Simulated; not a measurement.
H interstitial in zinc-blende GaN. Level of theory: PBE, PAW (plane waves to 420 eV).

The input as run:

Input:
```yaml
crystal:
  lattice:
    - [9.0971308, 0.0, 0.0]
    - [0.0, 0.0, -9.0971308]
    - [0.0, 9.0971308, 0.0]
  atoms:
    - { symbol: Ga, position: [0.0058632007, 0.0030163941, 0.0001571014] }
    - { symbol: Ga, position: [-0.0017058342, 0.2563223814, 0.2507861677] }
    - { symbol: Ga, position: [0.2548751421, -0.0037925918, 0.2523129362] }
    - { symbol: Ga, position: [0.2547283917, 0.2472781631, 0.0037059889] }
    - { symbol: N, position: [0.1245453692, 0.1312280935, 0.3771224041] }
    - { symbol: N, position: [0.1230554351, 0.3739610983, 0.118783909] }
    - { symbol: N, position: [0.3815420293, 0.1258367833, 0.1249543545] }
    - { symbol: N, position: [0.3752625157, 0.3750012363, 0.3740461427] }
    - { symbol: Ga, position: [0.0013805104, 0.0063552174, 0.4989018923] }
    - { symbol: Ga, position: [0.000343613, 0.2499497067, 0.7509263695] }
    - { symbol: Ga, position: [0.2491645481, -0.0005078114, 0.7501513522] }
    - { symbol: Ga, position: [0.2521738624, 0.2437895754, 0.5004531954] }
    - { symbol: N, position: [0.1222954989, 0.1309329574, 0.8740069605] }
    - { symbol: N, position: [0.1258396423, 0.3745127892, 0.6248092482] }
    - { symbol: N, position: [0.3752415035, 0.1240461353, 0.62489715] }
    - { symbol: N, position: [0.3752348599, 0.3744273835, 0.8742281768] }
    - { symbol: Ga, position: [-0.0009202479, 0.499662657, 0.0001345484] }
    - { symbol: Ga, position: [0.0064132575, 0.7509383461, 0.2512206851] }
    - { symbol: Ga, position: [0.2494554556, 0.5006378666, 0.2494752549] }
    - { symbol: Ga, position: [0.2478484256, 0.7528615856, 0.005539178] }
    - { symbol: N, position: [0.1222566968, 0.6301781989, 0.3780267112] }
    - { symbol: N, position: [0.1231224269, 0.872534578, 0.1191778998] }
    - { symbol: N, position: [0.3742187218, 0.6243931846, 0.1249882013] }
    - { symbol: N, position: [0.3769996433, 0.8728127822, 0.3808921933] }
    - { symbol: Ga, position: [0.0002771111, 0.4991037433, 0.4996858453] }
    - { symbol: Ga, position: [0.0007185799, 0.7501992134, 0.7493498332] }
    - { symbol: Ga, position: [0.249095172, 0.4996289391, 0.7501495324] }
    - { symbol: Ga, position: [0.2548014271, 0.754436057, 0.4991235676] }
    - { symbol: N, position: [0.1243394898, 0.6242944, 0.8752112222] }
    - { symbol: N, position: [0.1223926849, 0.877031104, 0.6192923769] }
    - { symbol: N, position: [0.3744134189, 0.625643005, 0.6245296523] }
    - { symbol: N, position: [0.3746992244, 0.8759296382, 0.8748448658] }
    - { symbol: Ga, position: [0.4997078157, 0.0008810802, 0.0003421782] }
    - { symbol: Ga, position: [0.5002255106, 0.2509517568, 0.250148539] }
    - { symbol: Ga, position: [0.7535556274, -0.0041034736, 0.2462557437] }
    - { symbol: Ga, position: [0.749697236, 0.2444918179, -0.0036150659] }
    - { symbol: N, position: [0.6248225286, 0.1197441852, 0.378980622] }
    - { symbol: N, position: [0.6257386314, 0.3745762603, 0.124496385] }
    - { symbol: N, position: [0.870670208, 0.1200256675, 0.1249032798] }
    - { symbol: N, position: [0.8804319877, 0.3758037475, 0.3713465171] }
    - { symbol: Ga, position: [0.5001911778, 0.0003562723, 0.4990970709] }
    - { symbol: Ga, position: [0.5001475332, 0.2505463489, 0.7508114781] }
    - { symbol: Ga, position: [0.7500497855, -0.0006204269, 0.749231006] }
    - { symbol: Ga, position: [0.75122591, 0.2557902006, 0.4970894744] }
    - { symbol: N, position: [0.6250945725, 0.1240384531, 0.8747872951] }
    - { symbol: N, position: [0.6242526264, 0.3745016321, 0.6245854858] }
    - { symbol: N, position: [0.8729215079, 0.1234152013, 0.6189445297] }
    - { symbol: N, position: [0.8745103803, 0.3745127413, 0.8757082452] }
    - { symbol: Ga, position: [0.4997331984, 0.49911546, 0.0003537876] }
    - { symbol: Ga, position: [0.5007167809, 0.7493307137, 0.2498694591] }
    - { symbol: Ga, position: [0.7493028192, 0.5006417611, 0.2502843265] }
    - { symbol: Ga, position: [0.7545559815, 0.7478311855, -0.0042473184] }
    - { symbol: N, position: [0.6255514849, 0.6246710996, 0.3742473721] }
    - { symbol: N, position: [0.6233716132, 0.8765242711, 0.1187931174] }
    - { symbol: N, position: [0.8686715757, 0.6234965016, 0.1239086816] }
    - { symbol: N, position: [0.877029658, 0.8785988383, 0.3801409423] }
    - { symbol: Ga, position: [0.4996406731, 0.5008588083, 0.4996651981] }
    - { symbol: Ga, position: [0.5002508417, 0.7499327655, 0.7490453703] }
    - { symbol: Ga, position: [0.7492040544, 0.4994275231, 0.7498677099] }
    - { symbol: Ga, position: [0.7490563466, 0.7436973783, 0.4983009075] }
    - { symbol: N, position: [0.624965388, 0.6240988019, 0.8754066987] }
    - { symbol: N, position: [0.6251406223, 0.8743834688, 0.624239162] }
    - { symbol: N, position: [0.8755430168, 0.6246926074, 0.6242322746] }
    - { symbol: N, position: [0.8783544932, 0.8695236946, 0.8765026282] }
    - { symbol: H, position: [-0.0028464939, -0.0021718127, 0.2444609442] }
  host:
    repeats: [2, 2, 2]
    atoms:
      - { symbol: Ga, position: [0.0, 0.0, 0.0] }
      - { symbol: Ga, position: [0.0, 0.5, 0.5] }
      - { symbol: Ga, position: [0.5, 0.0, 0.5] }
      - { symbol: Ga, position: [0.5, 0.5, 0.0] }
      - { symbol: N, position: [0.25, 0.25, 0.75] }
      - { symbol: N, position: [0.25, 0.75, 0.25] }
      - { symbol: N, position: [0.75, 0.25, 0.25] }
      - { symbol: N, position: [0.75, 0.75, 0.75] }
basis:
  ecutwfc: 420
  ecutrho_ratio: 4
  xc_grid: 2
kpoints:
  mp_grid: { grid: [2, 2, 2], shift: [0.5, 0.5, 0.5] }
hamiltonian:
  xc: pbe
  dispersion: none
  pseudopotentials: { kind: paw }
total_charge: 1
scf:
  n_extra_bands: 23
  occupations: { method: fermi_dirac, width: 0.01 }
relax:
  f_tol: 0.02
  max_steps: 90
checkpoint:
  write: qp1m0.run
  write_every: 1000
output:
  forces: true
  charged_corrections:
    epsilon: 6.15
    static_epsilon: 11.002
    defect_position: [0.0, 0.0, 0.25]
```

Program output, shortened and rounded:

```
Relaxation: its limit of steps is 90 (relax.max_steps)
WARN dft: RAYON_NUM_THREADS=4 ignored (pool sized by the plan → 4); use --threads N
Pseudopotentials: kind: paw
Pseudopotential: Ga, paw, valence charge 13
Pseudopotential: N, paw, valence charge 5
Pseudopotential: H, paw, valence charge 1
Functional definition: PBE
Crystal: 65 atoms, lattice volume = 752.858 Å³
Basis set: ecut = 420 eV, 14771 PW (Γ), exchange–correlation on 128×128×128 points (8 copies of the dense FFT grid, shifted against one another)
Bands: 311, of which v1, the nominal top of the filled ones, is band 288 counted from 1 (287 counted from 0)
Symmetry: 1 space group operations
Space group: P1 (ITA 1), of the structure as read, at distance tolerance 9.1e-5 Å
k-points: 4 of 8 (time reversal used)
Initial density: superposition of atomic densities (neutral atoms scaled as one to the charged cell's electrons …
Initial wavefunctions: pseudopotential atomic-orbital guess
Eigensolver: davidson
Functional: x = pbe(κ = 0.804, μ = 0.219515), c = pbe(β = 0.066725)
SCF iter   1: F=—  HF=-133395.603402 eV  |F-HF|=—  |Δ(HF+E_count)|=         —  Δρ=1.18e-2  dr2=1.50e0  ethr=1.77e-3  ⟨swp⟩=7.0  Hψ=4425  notcnv=0  defer=30
all-band conjugate gradients solve this SCF's bands
preconditioner: auto → Resta (q_TF=auto, 2.609 Å⁻¹)
SCF iter   2: F=—  HF=-133395.242639 eV  |F-HF|=—  |Δ(HF+E_count)|=   3.61e-1  Δρ=4.76e-3  dr2=2.91e-1  ethr=2.60e-4  ⟨swp⟩=3.0  Hψ=1960  notcnv=0  defer=56
SCF iter   3: F=—  HF=-133395.157566 eV  |F-HF|=—  |Δ(HF+E_count)|=   8.51e-2  Δρ=1.82e-3  dr2=2.92e-2  ethr=5.05e-5  ⟨swp⟩=3.0  Hψ=2408  notcnv=0  defer=56
SCF iter   4: F=—  HF=-133395.143761 eV  |F-HF|=—  |Δ(HF+E_count)|=   1.38e-2  Δρ=7.49e-4  dr2=4.76e-3  ethr=5.06e-6  ⟨swp⟩=2.0  Hψ=2700  notcnv=0  defer=56
SCF iter   5: F=—  HF=-133395.144951 eV  |F-HF|=—  |Δ(HF+E_count)|=   1.19e-3  Δρ=3.58e-4  dr2=9.37e-4  ethr=8.27e-7  ⟨swp⟩=2.0  Hψ=2376  notcnv=0  defer=56
SCF iter   6: F=—  HF=-133395.144729 eV  |F-HF|=—  |Δ(HF+E_count)|=   2.22e-4  Δρ=9.90e-5  dr2=9.59e-5  ethr=1.63e-7  ⟨swp⟩=2.0  Hψ=2340  notcnv=0  defer=56
SCF iter   7: F=—  HF=-133395.144729 eV  |F-HF|=—  |Δ(HF+E_count)|=   3.89e-7  Δρ=4.54e-5  dr2=1.65e-5  ethr=1.66e-8  ⟨swp⟩=2.0  Hψ=2340  notcnv=0  defer=56
SCF iter   8: F=-133395.144727 eV  HF=-133395.144728 eV  |F-HF|=1.07e-6  |Δ(HF+E_count)|=   9.18e-7  Δρ=1.64e-5  dr2=2.74e-6  ethr=1.74e-9  ⟨swp⟩=4.0  Hψ=4151  notcnv=0
SCF 1 converged in 8 iterations: F = -133395.144727 eV  dr2 = 2.74e-6
relax step   1: F+E_penalty+E_count = -133395.14472724 eV  Δ(F+E_penalty+E_count) = +0.000e0 eV  max|allowed force component| = 2.014e0 eV/Å  Δτ_max = 0.0000 Å  (8 SCF iters, dr2 threshold 1.00e-5 eV, accepted)
relax step   2: F+E_penalty+E_count = -133396.28632873 eV  Δ(F+E_penalty+E_count) = -1.142e0 eV  max|allowed force component| = 1.039e0 eV/Å  Δτ_max = 0.1272 Å  (6 SCF iters, dr2 threshold 1.00e-4 eV, accepted)
relax step   3: F+E_penalty+E_count = -133396.81776285 eV  Δ(F+E_penalty+E_count) = -5.314e-1 eV  max|allowed force component| = 1.076e0 eV/Å  Δτ_max = 0.1909 Å  (6 SCF iters, dr2 threshold 6.74e-5 eV, accepted)
relax step   4: F+E_penalty+E_count = -133397.19728544 eV  Δ(F+E_penalty+E_count) = -3.795e-1 eV  max|allowed force component| = 8.725e-1 eV/Å  Δτ_max = 0.1952 Å  (5 SCF iters, dr2 threshold 1.00e-4 eV, accepted)
relax step   5: F+E_penalty+E_count = -133397.66211073 eV  Δ(F+E_penalty+E_count) = -4.648e-1 eV  max|allowed force component| = 1.362e0 eV/Å  Δτ_max = 0.1955 Å  (5 SCF iters, dr2 threshold 1.00e-4 eV, accepted)
relax step   6: F+E_penalty+E_count = -133397.75312117 eV  Δ(F+E_penalty+E_count) = -9.101e-2 eV  max|allowed force component| = 3.793e0 eV/Å  Δτ_max = 0.1962 Å  (6 SCF iters, dr2 threshold 1.00e-4 eV, accepted)
relax step   7: F+E_penalty+E_count = -133398.21616642 eV  Δ(F+E_penalty+E_count) = -4.630e-1 eV  max|allowed force component| = 4.014e-1 eV/Å  Δτ_max = 0.2000 Å  (6 SCF iters, dr2 threshold 1.00e-4 eV, accepted)
relax step   8: F+E_penalty+E_count = -133398.23687071 eV  Δ(F+E_penalty+E_count) = -2.070e-2 eV  max|allowed force component| = 2.086e-1 eV/Å  Δτ_max = 0.1498 Å  (6 SCF iters, dr2 threshold 1.01e-5 eV, accepted)
relax step   9: F+E_penalty+E_count = -133398.25407980 eV  Δ(F+E_penalty+E_count) = -1.721e-2 eV  max|allowed force component| = 6.450e-2 eV/Å  Δτ_max = 0.0483 Å  (6 SCF iters, dr2 threshold 2.72e-6 eV, accepted)
relax step  10: F+E_penalty+E_count = -133398.25529256 eV  Δ(F+E_penalty+E_count) = -1.213e-3 eV  max|allowed force component| = 5.055e-3 eV/Å  Δτ_max = 0.0106 Å  (7 SCF iters, accepted)
NSCF: frozen V_eff on 4 k-points
the band table was solved once a step of the walk had ended and its energy, with any forces and stress, was formed, with the checks that follow a solve (4252 …
SCF converged after 7 iterations
Free energy (F): -133398.255293 eV
Harris-Foulkes:  -133398.255293 eV  (|F-HF|=5.24e-10)
Internal energy: -133398.255293 eV  (E = F + TS)
E sigma→0 (E₀):  -133398.255293 eV
Fermi energy:    10.517294 eV
--- Per-component energies (eV) ---
  E_band       = -388.102053
  E_kinetic    = 7877.164176
  E_local      = -63100.780738  (includes V_loc(G=0)·N_el)
  E_nonlocal   = 15175.146416
  E_hartree    = 28967.667989
  E_xc         = -4109.354504
  E_vxc        = -4276.051779  (∫ρ·V_xc dr)
  E_paw        = -67850.971801  (= ΣΔE_a)
  E_vpaw       = -13998.920732  (= ΣTr[D̂ρ^β])
  E_aug_tail   = -0.000369  (compensation charges beyond the density's cutoff)
  E_ewald      = -50357.126462
  E_smearing   = -0.000000  (= −TS)
  E_closure    = 0.000000  (closes the sum)
  E_deformation_potential = 17.515123  (in the stress; not in F)
  Σ components = -133398.255293   (vs F -133398.255293, Δ=0.00e0)
  [band-id]    e_kinetic+e_local+e_nonlocal+2·e_hartree+e_vxc+e_vpaw+e_augmentation_tail = -388.107048   (vs E_band -388.102053, Δ=-4.99e-3)
--- Forces (eV/Å), atoms counted from 1 ---
  atom   1  Ga     0.00048141     0.00011381    -0.00165795
  atom   2  Ga     0.00051021    -0.00163711    -0.00002933
  atom   3  Ga     0.00242269    -0.00311361    -0.00312586
  atom   4  Ga     0.00164176    -0.00166072    -0.00166040
  atom   5  N     -0.00282559    -0.00156578     0.00413470
  atom   6  N     -0.00262397     0.00345602     0.00084965
  atom   7  N     -0.00239370     0.00290351     0.00293008
  atom   8  N     -0.00124856    -0.00091978     0.00060556
  atom   9  Ga    -0.00109929    -0.00422306     0.00031172
  atom  10  Ga     0.00074120     0.00046611    -0.00046607
  atom  11  Ga     0.00082027     0.00070006    -0.00109996
  atom  12  Ga     0.00104593     0.00251971    -0.00091257
  atom  13  N     -0.00270496     0.00080144     0.00359524
  atom  14  N     -0.00050604    -0.00249955     0.00081678
  atom  15  N     -0.00033381    -0.00196702     0.00149126
  atom  16  N     -0.00087195     0.00005432     0.00003955
  atom  17  Ga     0.00067071    -0.00032927     0.00047086
  atom  18  Ga    -0.00131405     0.00039087    -0.00410191
  atom  19  Ga     0.00082223    -0.00100354     0.00072380
  atom  20  Ga     0.00099277    -0.00074846     0.00251115
  atom  21  N     -0.00170153    -0.00023668    -0.00271273
  atom  22  N     -0.00252500     0.00364804    -0.00158695
  atom  23  N     -0.00027699     0.00136254    -0.00206664
  atom  24  N     -0.00083981    -0.00038531    -0.00041323
  atom  25  Ga    -0.00086900     0.00146173     0.00025335
  atom  26  Ga    -0.00082432     0.00028093     0.00146547
  atom  27  Ga     0.00151141     0.00055814     0.00069565
  atom  28  Ga     0.00173507     0.00123291     0.00142712
  atom  29  N     -0.00049137     0.00090967    -0.00261021
  atom  30  N     -0.00177746    -0.00255031    -0.00006646
  atom  31  N     -0.00270886    -0.00096349    -0.00121250
  atom  32  N     -0.00127122     0.00050706    -0.00090057
  atom  33  Ga     0.00047372    -0.00046678    -0.00032137
  atom  34  Ga     0.00045620    -0.00029371    -0.00064440
  atom  35  Ga     0.00505516     0.00072115     0.00080838
  atom  36  Ga    -0.00179523    -0.00002297    -0.00016611
  atom  37  N      0.00142244    -0.00073490     0.00212401
  atom  38  N      0.00157539     0.00075654     0.00015751
  atom  39  N      0.00361629     0.00129094     0.00147592
  atom  40  N      0.00039044    -0.00021513    -0.00050878
  atom  41  Ga     0.00077437     0.00119059     0.00043538
  atom  42  Ga    -0.00057139     0.00080133    -0.00150887
  atom  43  Ga    -0.00031247     0.00026805     0.00044546
  atom  44  Ga    -0.00136960     0.00036145    -0.00084706
  atom  45  N      0.00161303     0.00029257     0.00086983
  atom  46  N      0.00084392    -0.00057230     0.00088189
  atom  47  N      0.00005919    -0.00174893     0.00178355
  atom  48  N      0.00113257     0.00064022     0.00076031
  atom  49  Ga    -0.00057755    -0.00147837     0.00094164
  atom  50  Ga     0.00064566     0.00049454     0.00120924
  atom  51  Ga    -0.00027753     0.00055507     0.00036629
  atom  52  Ga    -0.00136096    -0.00078385     0.00051059
  atom  53  N     -0.00039492    -0.00189265    -0.00071573
  atom  54  N      0.00139677     0.00203919    -0.00067536
  atom  55  N      0.00018318     0.00159203    -0.00187251
  atom  56  N     -0.00294912     0.00015997     0.00073099
  atom  57  Ga     0.00112685    -0.00099972    -0.00104330
  atom  58  Ga     0.00109752    -0.00114263    -0.00092809
  atom  59  Ga     0.00079683    -0.00126365    -0.00115976
  atom  60  Ga    -0.00084370     0.00375512     0.00368225
  atom  61  N      0.00080804     0.00076694    -0.00078159
  atom  62  N     -0.00044666    -0.00055600    -0.00184483
  atom  63  N      0.00181792     0.00016914     0.00008115
  atom  64  N      0.00037579    -0.00061654    -0.00022823
  atom  65  H      0.00104894    -0.00063860    -0.00172565
  max |Σ_I F_I| component: 8.74e-6 eV/Å
--- Charged-cell corrections in eV (Makov–Payne, q = +1.000 e, ε = 11.002) ---
  F (periodic)     = -133398.255293  (uncorrected; the corrections below are reported, never added to it)
  E_corr1          = +0.204104  (monopole, q²α_M/2εL)
  F Makov-Payne    = -133398.051189  (F + E_corr1; no measured alignment; for a localised charge, not one spread in a band: unchecked)
  no potential alignment in this run, which stands beside a crystal …
--- Band table (eV) ---
--- Relaxed structure (10 steps of the walk, 10 accepted, 0 SCFs on fresh bases) ---
  F+E_penalty+E_count = -133398.25529256 eV   max|allowed force component| = 5.055e-3 eV/Å
  atoms:
    - { symbol: Ga, position: [0.000538, 9.19589e-05, -0.001773] }
    - { symbol: Ga, position: [0.000539, 0.251194, 0.249330] }
    - { symbol: Ga, position: [0.251622, 7.39926e-05, 0.249350] }
    - { symbol: Ga, position: [0.251035, 0.250571, -0.001148] }
    - { symbol: N, position: [0.125609, 0.125173, 0.375177] }
    - { symbol: N, position: [0.125765, 0.374841, 0.124096] }
    - { symbol: N, position: [0.375300, 0.125304, 0.124115] }
    - { symbol: N, position: [0.376696, 0.376242, 0.374247] }
    - { symbol: Ga, position: [0.007764, 0.007293, 0.513040] }
    - { symbol: Ga, position: [0.001739, 0.252065, 0.750717] }
    - { symbol: Ga, position: [0.252511, 0.001292, 0.750721] }
    - { symbol: Ga, position: [0.252022, 0.251592, 0.499392] }
    - { symbol: N, position: [0.125766, 0.125325, 0.874585] }
    - { symbol: N, position: [0.126274, 0.375541, 0.624392] }
    - { symbol: N, position: [0.375969, 0.125843, 0.624390] }
    - { symbol: N, position: [0.376009, 0.375546, 0.873877] }
    - { symbol: Ga, position: [0.001739, 0.498703, -0.002649] }
    - { symbol: Ga, position: [0.007779, 0.736344, 0.242130] }
    - { symbol: Ga, position: [0.252516, 0.498696, 0.248130] }
    - { symbol: Ga, position: [0.252020, 0.750031, -0.002171] }
    - { symbol: N, position: [0.127845, 0.622841, 0.374941] }
    - { symbol: N, position: [0.125599, 0.874239, 0.124262] }
    - { symbol: N, position: [0.375968, 0.625033, 0.123579] }
    - { symbol: N, position: [0.375856, 0.875228, 0.374194] }
    - { symbol: Ga, position: [0.001614, 0.498841, 0.499060] }
    - { symbol: Ga, position: [0.001614, 0.750368, 0.750572] }
    - { symbol: Ga, position: [0.251786, 0.500579, 0.748845] }
    - { symbol: Ga, position: [0.251605, 0.750321, 0.499107] }
    - { symbol: N, position: [0.126271, 0.625034, 0.873877] }
    - { symbol: N, position: [0.127837, 0.874492, 0.626570] }
    - { symbol: N, position: [0.376707, 0.625888, 0.623535] }
    - { symbol: N, position: [0.376695, 0.875176, 0.873180] }
    - { symbol: Ga, position: [0.499149, 0.001288, -0.002642] }
    - { symbol: Ga, position: [0.499146, 0.252061, 0.248134] }
    - { symbol: Ga, position: [0.736768, 0.007308, 0.242129] }
    - { symbol: Ga, position: [0.750475, 0.251579, -0.002161] }
    - { symbol: N, position: [0.623301, 0.127385, 0.374953] }
    - { symbol: N, position: [0.625486, 0.375525, 0.123594] }
    - { symbol: N, position: [0.874670, 0.125134, 0.124290] }
    - { symbol: N, position: [0.875684, 0.375403, 0.374187] }
    - { symbol: Ga, position: [0.499267, 0.001176, 0.499070] }
    - { symbol: Ga, position: [0.501034, 0.251329, 0.748841] }
    - { symbol: Ga, position: [0.750812, 0.001169, 0.750581] }
    - { symbol: Ga, position: [0.750793, 0.251148, 0.499105] }
    - { symbol: N, position: [0.625488, 0.125825, 0.873891] }
    - { symbol: N, position: [0.626352, 0.376232, 0.623528] }
    - { symbol: N, position: [0.874954, 0.127370, 0.626563] }
    - { symbol: N, position: [0.875621, 0.376242, 0.873179] }
    - { symbol: Ga, position: [0.501034, 0.500582, -0.001907] }
    - { symbol: Ga, position: [0.499268, 0.750354, 0.248244] }
    - { symbol: Ga, position: [0.750807, 0.498833, 0.248250] }
    - { symbol: Ga, position: [0.750794, 0.750323, -0.001722] }
    - { symbol: N, position: [0.627893, 0.627444, 0.372450] }
    - { symbol: N, position: [0.623307, 0.874476, 0.122045] }
    - { symbol: N, position: [0.874950, 0.622854, 0.122054] }
    - { symbol: N, position: [0.886511, 0.886010, 0.363428] }
    - { symbol: Ga, position: [0.501209, 0.500745, 0.499101] }
    - { symbol: Ga, position: [0.501212, 0.750322, 0.748676] }
    - { symbol: Ga, position: [0.750775, 0.500760, 0.748664] }
    - { symbol: Ga, position: [0.746168, 0.745763, 0.503644] }
    - { symbol: N, position: [0.626354, 0.625896, 0.873196] }
    - { symbol: N, position: [0.627900, 0.876966, 0.621968] }
    - { symbol: N, position: [0.877394, 0.627472, 0.621947] }
    - { symbol: N, position: [0.875685, 0.875235, 0.874018] }
    - { symbol: H, position: [-0.047414, -0.047803, 0.297100] }
```
